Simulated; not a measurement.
A computed series for Ta: response to strain

The reference is Ta in the bcc (W type) structure (space group Im-3m, No. 229; relaxed with 0.1 eV smearing).

```
CELL_PARAMETERS angstrom
     -1.66023     1.66023     1.66023
      1.66023    -1.66023     1.66023
      1.66023     1.66023    -1.66023
ATOMIC_POSITIONS crystal
  Ta 0.00000 0.00000 0.00000
```

Cartesian axes are those of the cell as printed.

Strains are applied to the cell and any free atomic positions relax; under biaxial strain the out-of-plane vector relaxes too.

Method: plane-wave PAW DFT at the PBE level (unnamed code 420 eV), no spin-orbit coupling.

| biaxial strain, plane normal [001], relaxed out of plane (%) | out-of-plane strain (%) |
|---|---|
| -3 | 3.91 |
| -2.5 | 3.20 |
| -2 | 2.53 |
| -1.5 | 1.87 |
| -1 | ? |
| -0.5 | 0.61 |
| 0 | 0.00 |

Fit ε⊥ = −νε + γε² (strains in %) to the rows shown and predict the withheld row.

Least squares on the printed values gives ν = 1.19 (the biaxial Poisson response) and γ = 0.037 (largest residual 0.01 %); this predicts 1.23 %, and the run gives 1.24 %, in agreement.

No phonon test of stability was made. All final runs are without spin polarisation.
